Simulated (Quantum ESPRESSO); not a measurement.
Output of a Quantum ESPRESSO run (abridged):

```
     Message from routine setup:
     using ibrav=0 with symmetry is DISCOURAGED, use correct ibrav instead
     G-vector sticks info
     --------------------
     sticks:   dense  smooth     PW     G-vecs:    dense   smooth      PW
     Sum        6065    4855   1321               219007   156699   22337

     bravais-lattice index     =            0
     lattice parameter (alat)  =      19.9197  a.u.
     unit-cell volume          =    4584.7856 (a.u.)^3
     number of atoms/cell      =           16
     number of atomic types    =            2
     number of electrons       =       172.00
     number of Kohn-Sham states=          103
     kinetic-energy cutoff     =      40.0000  Ry
     charge density cutoff     =     200.0000  Ry
     scf convergence threshold =      1.0E-10
     mixing beta               =       0.7000
     number of iterations used =            8  plain     mixing
     Exchange-correlation= SLA  PW   PSX  PSC
                           (   1   4  10   8   0   0   0)

     crystal axes: (cart. coord. in units of alat)
               a(1) = (  -0.426346   0.426346   0.797783 )
               a(2) = (   0.426346  -0.426346   0.797783 )
               a(3) = (   0.426346   0.426346  -0.797783 )

     reciprocal axes: (cart. coord. in units 2 pi/alat)
               b(1) = (  0.000000  1.172756  0.626737 )
               b(2) = (  1.172756  0.000000  0.626737 )
               b(3) = (  1.172756  1.172756  0.000000 )

     ./sr_pbesol_v1.uspp.F.UPF
     Pseudo is Ultrasoft + core correction, Zval = 10.0
     Using radial grid of  883 points,  6 beta functions with:
     Q(r) pseudized with  6 coefficients,  rinner =    1.400   1.400   1.400
                                                       1.400   1.400

     ./cd_pbesol_v1.uspp.F.UPF
     Pseudo is Ultrasoft + core correction, Zval = 12.0
     Using radial grid of  889 points,  6 beta functions with:
   [... lines left out ...]
        12        Cd     tau(  12) = (  0.2500000  0.2500000  0.0000000  )
        13        Cd     tau(  13) = (  0.3787000  0.8787000  0.2574000  )
        14        Cd     tau(  14) = (  0.6213000  0.1213000  0.7426000  )
        15        Cd     tau(  15) = (  0.8787000  0.6213000  0.5000000  )
        16        Cd     tau(  16) = (  0.1213000  0.3787000  0.5000000  )

     number of k points=     6  Fermi-Dirac smearing, width (Ry)=  0.0073
                       cart. coord. in units 2pi/alat
        k(    1) = (   0.0000000   0.0000000   0.0000000), wk =   0.0740741
        k(    2) = (   0.3909187   0.3909187   0.0000000), wk =   0.2962963
        k(    3) = (   0.3909187   0.0000000   0.2089122), wk =   0.5925926
        k(    4) = (   0.7818375   0.3909187   0.2089122), wk =   0.5925926
        k(    5) = (  -0.0000000  -0.0000000   0.4178244), wk =   0.1481481
        k(    6) = (  -0.0000000   0.7818375  -0.0000000), wk =   0.2962963

     Dense  grid:   219007 G-vectors     FFT dimensions: (  90,  90,  90)

     Smooth grid:   156699 G-vectors     FFT dimensions: (  90,  90,  81)

     Initial potential from superposition of free atoms

     starting charge     168.6921, renormalised to     172.0000

     negative rho (up, down):  7.858E-01 0.000E+00
     Self-consistent Calculation

     iteration #  1     ecut=    40.00 Ry     beta= 0.70
     Davidson diagonalization with overlap

---- Real-time Memory Report at c_bands before calling an iterative solver
           788 MiB given to the printing process from OS
           418 MiB allocation reported by mallinfo(arena+hblkhd)
------------------
     ethr =  1.00E-02,  avg # of iterations =  2.0

     Threshold (ethr) on eigenvalues was too large:
     Diagonalizing with lowered threshold

     Davidson diagonalization with overlap

---- Real-time Memory Report at c_bands before calling an iterative solver
          1099 MiB given to the printing process from OS
           444 MiB allocation reported by mallinfo(arena+hblkhd)
------------------
     ethr =  8.76E-04,  avg # of iterations =  1.0

     negative rho (up, down):  7.768E-01 0.000E+00

     total energy              =   -1387.09916800 Ry
     estimated scf accuracy    <       1.51160509 Ry

     iteration #  2     ecut=    40.00 Ry     beta= 0.70
     Davidson diagonalization with overlap

   [... lines left out ...]
     estimated scf accuracy    <       0.52229472 Ry

   [... 8 blocks of this kind left out ...]

     iteration # 12     ecut=    40.00 Ry     beta= 0.70
     Davidson diagonalization with overlap

---- Real-time Memory Report at c_bands before calling an iterative solver
          1125 MiB given to the printing process from OS
           503 MiB allocation reported by mallinfo(arena+hblkhd)
------------------
     ethr =  3.37E-12,  avg # of iterations =  5.2

     negative rho (up, down):  8.000E-01 0.000E+00

     total energy              =   -1387.75613491 Ry
     estimated scf accuracy    <          3.9E-10 Ry

     iteration # 13     ecut=    40.00 Ry     beta= 0.70
     Davidson diagonalization with overlap

---- Real-time Memory Report at c_bands before calling an iterative solver
          1125 MiB given to the printing process from OS
           503 MiB allocation reported by mallinfo(arena+hblkhd)
------------------
     ethr =  2.27E-13,  avg # of iterations =  5.0

     negative rho (up, down):  8.000E-01 0.000E+00
     End of self-consistent calculation

          k = 0.0000 0.0000 0.0000 ( 19575 PWs)   bands (ev):

   -30.2938 -30.2895 -30.2889 -30.2889 -30.2864 -30.2857 -30.2842 -30.2842
   -30.2159 -30.2154 -12.3608 -12.3574 -12.3487 -12.3369 -12.3360 -12.3360
   -12.3303 -12.3303 -12.3087 -12.3051 -12.3007 -12.3007 -12.2915 -12.2802
   -12.2753 -12.2753 -12.2621 -12.2583 -12.2561 -12.2558 -12.2558 -12.2547
   -12.2391 -12.2391 -12.2069 -12.2000 -12.1898 -12.1898 -12.1864 -12.1864
    -2.6879  -2.6760  -2.5662  -2.5615  -2.5605  -2.5605  -2.4807  -2.4807
    -2.4807  -2.4669  -2.4465  -2.4436  -2.4283  -2.4283  -2.3444  -2.3393
    -2.3297  -2.3297  -2.3124  -2.3091  -2.2971  -2.2930  -2.2875  -2.2875
    -2.2831  -2.2831  -2.2714  -2.2689  -2.2271  -2.2271   0.8424   1.8214
     2.4458   2.6847   3.0976   3.0976   4.1458   4.5047   4.5970   4.5970
     5.0312   5.2130   5.4090   5.4090   5.4537   5.8636   6.2569   6.2569
     6.4214   6.5946   6.6225   6.6225   6.7058   6.7243   7.1441   7.1441
     7.1760   7.3902   7.3902   7.6089   7.6236   7.6915   7.9239

     occupation numbers
     1.0000   1.0000   1.0000   1.0000   1.0000   1.0000   1.0000   1.0000
     1.0000   1.0000   1.0000   1.0000   1.0000   1.0000   1.0000   1.0000
     1.0000   1.0000   1.0000   1.0000   1.0000   1.0000   1.0000   1.0000
     1.0000   1.0000   1.0000   1.0000   1.0000   1.0000   1.0000   1.0000
     1.0000   1.0000   1.0000   1.0000   1.0000   1.0000   1.0000   1.0000
     1.0000   1.0000   1.0000   1.0000   1.0000   1.0000   1.0000   1.0000
     1.0000   1.0000   1.0000   1.0000   1.0000   1.0000   1.0000   1.0000
     1.0000   1.0000   1.0000   1.0000   1.0000   1.0000   1.0000   1.0000
     1.0000   1.0000   1.0000   1.0000   1.0000   1.0000   1.0000   1.0000
     1.0000   1.0000   1.0000   1.0000   1.0000   1.0000   1.0000   1.0000
     1.0000   0.9998   0.9987   0.9987   0.9979   0.8887   0.1352   0.1352
     0.0293   0.0053   0.0040   0.0040   0.0018   0.0015   0.0000   0.0000
     0.0000   0.0000   0.0000   0.0000   0.0000   0.0000   0.0000

          k = 0.3909 0.3909 0.0000 ( 19572 PWs)   bands (ev):

   [... lines left out ...]
     the Fermi energy is     6.0714 ev
!    total energy              =   -1387.75613491 Ry
   [... lines left out ...]
     atom    5 type  1   force =     0.00022494   -0.00022494   -0.00388464
     atom    6 type  1   force =    -0.00022494    0.00022494    0.00388464
     atom    7 type  1   force =     0.00022494    0.00022494   -0.00388464
     atom    8 type  1   force =    -0.00022494   -0.00022494    0.00388464
     atom    9 type  1   force =    -0.00022494    0.00022494   -0.00388464
     atom   10 type  1   force =     0.00022494   -0.00022494    0.00388464
     atom   11 type  2   force =     0.00000000    0.00000000    0.00000000
     atom   12 type  2   force =    -0.00000000   -0.00000000    0.00000000
     atom   13 type  2   force =     0.00108211    0.00108211    0.00000000
     atom   14 type  2   force =    -0.00108211   -0.00108211    0.00000000
     atom   15 type  2   force =    -0.00108211    0.00108211    0.00000000
     atom   16 type  2   force =     0.00108211   -0.00108211    0.00000000

     Total force =     0.011441     Total SCF correction =     0.000005

     negative rho (up, down):  8.000E-01 0.000E+00
          total   stress  (Ry/bohr**3)                   (kbar)     P=      -23.00
  -0.00016634   0.00000000   0.00000000          -24.47        0.00        0.00
   0.00000000  -0.00016634   0.00000000            0.00      -24.47        0.00
   0.00000000   0.00000000  -0.00013638            0.00        0.00      -20.06

   JOB DONE.
```

Task: Write an input that gives this output.

Result: Other spellings and defaults could give the same log, and not every line can be read from it. The input that was run (DFT, PBEsol, plane waves, GBRV 1.5 ultrasoft (PBESOL) pseudopotentials):

```fortran
&CONTROL
 calculation = 'scf',
 prefix = 'pwscf',
 outdir = './tmp',
 pseudo_dir = './',
 verbosity = 'high',
 tprnfor = .true.,
 tstress = .true.,
/
&SYSTEM
 ibrav = 0,
 nat = 16,
 ntyp = 2,
 ecutwfc = 40,
 ecutrho = 200,
 occupations = 'smearing',
 smearing = 'fd',
 degauss = 0.0073499,
/
&ELECTRONS
 conv_thr = 1e-10,
/
ATOMIC_SPECIES
Sr    87.6200  sr_pbesol_v1.uspp.F.UPF
Cd   112.4140  cd_pbesol_v1.uspp.F.UPF
ATOMIC_POSITIONS {crystal}
Sr    0.5000000000    0.5000000000    0.0000000000
Sr    0.0000000000    0.0000000000    0.0000000000
Sr    0.3159400000    0.8159400000    0.8383200000
Sr    0.6840600000    0.1840600000    0.1616800000
Sr    0.8159400000    0.9776200000    0.5000000000
Sr    0.1840600000    0.0223800000    0.5000000000
Sr    0.9776200000    0.4776200000    0.1616800000
Sr    0.0223800000    0.5223800000    0.8383200000
Sr    0.4776200000    0.3159400000    0.5000000000
Sr    0.5223800000    0.6840600000    0.5000000000
Cd    0.7500000000    0.7500000000    0.0000000000
Cd    0.2500000000    0.2500000000    0.0000000000
Cd    0.3787000000    0.8787000000    0.2574000000
Cd    0.6213000000    0.1213000000    0.7426000000
Cd    0.8787000000    0.6213000000    0.5000000000
Cd    0.1213000000    0.3787000000    0.5000000000
K_POINTS {automatic}
3 3 3  0 0 0
CELL_PARAMETERS {angstrom}
  -4.4941400000     4.4941400000     8.4094820000
   4.4941400000    -4.4941400000     8.4094820000
   4.4941400000     4.4941400000    -8.4094820000
```

The starting cell comes from a database of computed structures (which also holds hypothetical and non-ambient phases and stackings), without a prior relaxation at this level. Its lattice was rescaled by a random factor within 2.5 % of one.
